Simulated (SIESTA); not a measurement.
# Worked example: self-consistent single point of SrCl2 (P1, 3 atoms in the cell) in SIESTA

Method of the run: GGA PBE, numerical atomic orbitals DZP, PseudoDojo PBE standard norm-conserving potentials (rewritten from UPF to PSML) (SIESTA).

Input as run:

```
# files in the folder: Sr.psml Cl.psml (PseudoDojo PBE standard)
SystemName  SrCl2
SystemLabel srcl2

NumberOfAtoms                3
NumberOfSpecies              2
%block ChemicalSpeciesLabel
  1 38 Sr
  2 17 Cl
%endblock ChemicalSpeciesLabel
LatticeConstant              1.0 Bohr
%block LatticeVectors
     0.000000000    6.595144175    6.595144175
     6.595144175    0.000000000    6.595144175
     6.595144175    6.595144175    0.000000000
%endblock LatticeVectors
AtomicCoordinatesFormat      ScaledCartesian
%block AtomicCoordinatesAndAtomicSpecies
    -0.043112457   -0.002117041   -0.076675146  1
     3.334030044    3.226562170    3.287474922  2
     9.899370763    9.965843221    9.979488574  2
%endblock AtomicCoordinatesAndAtomicSpecies

XC.functional                GGA
XC.authors                   PBE
PAO.BasisSize                DZP
PAO.EnergyShift              0.005 Ry
MeshCutoff                   400 Ry
%block kgrid.MonkhorstPack
    4   0   0  0.0
    0   4   0  0.0
    0   0   4  0.0
%endblock kgrid.MonkhorstPack
OccupationFunction           FD
ElectronicTemperature        580.23 K

MaxSCFIterations             150
SCF.Mixer.Method             Pulay
SCF.Mixer.Weight             0.2
SCF.Mixer.History            6
SCF.DM.Tolerance             1.0E-05
Diag.ParallelOverK           true
WriteForces                  true
```

Output (repeated stretches shortened):

```
reinit: Reading from file input.fdf

reinit: System Name: SrCl2
reinit: System Label: srcl2

coor:   Atomic-coordinates input format  =     Cartesian coordinates
coor:                                          (in units of alat)

siesta: Atomic coordinates (Bohr) and species
siesta:     -0.04311  -0.00212  -0.07668  1        1
siesta:      3.33403   3.22656   3.28747  2        2
siesta:      9.89937   9.96584   9.97949  2        3

siesta: System type = bulk

initatomlists: Number of atoms, orbitals, and projectors:      3    35    54

siesta: ******************** Simulation parameters ****************************
redata: Spin configuration                          = none
redata: Time-Reversal Symmetry                      = T
redata: Number of Atomic Species                    =        2
redata: Mesh Cutoff                                 =   400.0000 Ry
redata: Net charge of the system                    =     0.0000 |e|
redata: Min. number of SCF Iter                     =        0
redata: Max. number of SCF Iter                     =      150
redata: SCF convergence failure will abort job
redata: SCF mix quantity                            = Hamiltonian
redata: Mix DM or H after convergence               =   F
redata: Recompute H after scf cycle                 =   F
redata: Mix DM in first SCF step                    =   T
redata: No kicks to SCF
redata: DM Mixing Weight for Kicks                  =     0.5000
redata: Require Harris convergence for SCF          =   F
redata: Harris energy tolerance for SCF             =     0.000100 eV
redata: Require DM convergence for SCF              =   T
redata: DM tolerance for SCF                        =     0.000010
redata: Require EDM convergence for SCF             =   F
redata: EDM tolerance for SCF                       =     0.001000 eV
redata: Require H convergence for SCF               =   T
redata: Hamiltonian tolerance for SCF               =     0.001000 eV
redata: Require (free) Energy convergence for SCF   =   F
redata: (free) Energy tolerance for SCF             =     0.000100 eV
redata: Using DFT-D3 dispersion                     =   F
redata: Using Saved Data (generic)                  =   F
redata: Method of Calculation                       = Diagonalization
redata: Electronic Temperature                      =   580.2300 K
redata: Number of TDED substeps                     =        3
redata: Dynamics option                             = Single-point calculation
redata: Save all siesta data in one NC              =   F
redata: ***********************************************************************

%block SCF.Mixers
  Pulay
%endblock SCF.Mixers

%block SCF.Mixer.Pulay
  # Mixing method
  method pulay
  variant stable

  # Mixing options
  weight 0.2000
  weight.linear 0.2000
  history 6
%endblock SCF.Mixer.Pulay

DM_history_depth set to one: no extrapolation allowed by default for geometry relaxation
Size of DM history Fstack: 1
Total number of electrons:    24.000000
Total ionic charge:    24.000000

* ProcessorY, Blocksize:    1  36

* Orbital distribution balance (max,min):    35    35

k-point displ. along   1 input, could be:     0.00    0.50
k-point displ. along   2 input, could be:     0.00    0.50
k-point displ. along   3 input, could be:     0.00    0.50
 Kpoints in:           48 . Kpoints trimmed:           44

siesta: k-grid: Number of k-points = 44
siesta: k-points from Monkhorst-Pack grid
siesta: k-cutoff (effective) =     9.871 Ang
siesta: k-point supercell and displacements
siesta: k-grid:     4     0     0      0.000
siesta: k-grid:     0     4     0      0.000
siesta: k-grid:     0     0     4      0.000

diag: Algorithm                                     = D&C
diag: Parallel over k                               =   F
diag: Use parallel 2D distribution                  =   F
diag: Parallel block-size                           = 36
diag: Parallel distribution                         =     1 x     1
diag: Used triangular part                          = Lower
diag: Absolute tolerance                            =  0.100E-15
diag: Orthogonalization factor                      =  0.100E-05
diag: Memory factor                                 =  1.0000

superc: Internal auxiliary supercell:     5 x     5 x     5  =     125
superc: Number of atoms, orbitals, and projectors:    375   4375   6750

                        Single-point calculation

superc: Internal auxiliary supercell:     5 x     5 x     5  =     125
superc: Number of atoms, orbitals, and projectors:    375   4375   6750

outcell: Unit cell vectors (Ang):
        0.000000    3.490000    3.490000
        3.490000    0.000000    3.490000
        3.490000    3.490000    0.000000

outcell: Cell vector modules (Ang)   :    4.935605    4.935605    4.935605
outcell: Cell angles (23,13,12) (deg):     60.0000     60.0000     60.0000
outcell: Cell volume (Ang**3)        :     85.0171
new_DM -- step:     1
Initializing Density Matrix...

Attempting to read DM from file... Failed...
DM filled with atomic data:

InitMesh: MESH = 50 x 50 x 50 = 125000
InitMesh: Mesh cutoff (required, used) =   400.000   425.454 Ry

stepf: Fermi-Dirac step function

        iscf     Eharris(eV)        E_KS(eV)     FreeEng(eV)     dDmax    Ef(eV) dHmax(eV)
   scf:    1    -1829.364454    -1829.429499    -1829.429499  1.648654 -4.517574  2.410040
   scf:    2    -1829.746378    -1829.596251    -1829.596251  0.063403 -4.731496  1.708124
   scf:    3    -1829.772148    -1829.710864    -1829.710864  0.113784 -5.167688  0.343762
   scf:    4    -1829.714689    -1829.713161    -1829.713161  0.017597 -5.336660  0.043400
   scf:    5    -1829.713195    -1829.713226    -1829.713226  0.005135 -5.320182  0.013836
   scf:    6    -1829.713161    -1829.713224    -1829.713224  0.004839 -5.327824  0.026328
   scf:    7    -1829.713293    -1829.713266    -1829.713266  0.002577 -5.318364  0.002241
   scf:    8    -1829.713267    -1829.713266    -1829.713266  0.000171 -5.318265  0.000806
   scf:    9    -1829.713266    -1829.713266    -1829.713266  0.000060 -5.317810  0.000016
   scf:   10    -1829.713266    -1829.713266    -1829.713266  0.000001 -5.317807  0.000013

SCF Convergence by DM+H criterion
max |DM_out - DM_in|         :     0.0000009049
max |H_out - H_in|      (eV) :     0.0000127104
SCF cycle converged after 10 iterations

Using DM_out to compute the final energy and forces

siesta: E_KS(eV) =            -1829.7133

siesta: E_KS - E_eggbox =     -1829.7133

siesta: Atomic forces (eV/Ang):
     1    0.205739    0.016027    0.314443
     2   -0.131418    0.201446   -0.028628
     3   -0.071405   -0.217587   -0.284744
   Tot    0.002917   -0.000114    0.001071
   Max    0.314443
   Res    0.192542    sqrt( Sum f_i^2 / 3N )
   Max    0.314443    constrained

Stress tensor Voigt[x,y,z,yz,xz,xy] (kbar):      -21.22      -21.82      -21.05        1.02       -6.54       -3.88
(Free)E + p*V (eV/cell)    -1828.5797
Target enthalpy (eV/cell)    -1829.7133

siesta: Program's energy decomposition (eV):
siesta: Ebs     =      -400.947167
siesta: Eions   =      3212.742365
siesta: Ena     =      1033.992315
siesta: Ekin    =       555.360055
siesta: Enl     =       259.153484
siesta: Eso     =         0.000000
siesta: Edftu   =         0.000000
siesta: DEna    =         8.354350
siesta: DUscf   =         0.447250
siesta: DUext   =         0.000000
siesta: Ex      =      -439.190368
siesta: Ec      =       -35.087988
siesta: Exc     =      -474.278356
siesta: Eharris =     -1829.713266
siesta: Etot    =     -1829.713266
siesta: FreeEng =     -1829.713266

siesta: Atomic forces (eV/Ang):
siesta:      1    0.205739    0.016027    0.314443
siesta:      2   -0.131418    0.201446   -0.028628
siesta:      3   -0.071405   -0.217587   -0.284744
siesta: ----------------------------------------
siesta:    Tot    0.002917   -0.000114    0.001071

siesta: Stress tensor (static) (eV/Ang**3):
siesta:    -0.013245   -0.002424   -0.004079
siesta:    -0.002424   -0.013616    0.000637
siesta:    -0.004079    0.000637   -0.013140

siesta: Cell volume =         85.017098 Ang**3

siesta: Pressure (static):
siesta:                Solid            Molecule  Units
siesta:           0.00014522          0.00027288  Ry/Bohr**3
siesta:           0.01333366          0.02505462  eV/Ang**3
siesta:          21.36288051         40.14193363  kBar
```

The run converged in 10 iterations.

The starting cell has typed, rounded lattice constants, without a prior relaxation at this level. Its atoms were displaced at random from the sites of space group no. 225. Values carry the incompleteness of an atom-centred basis.
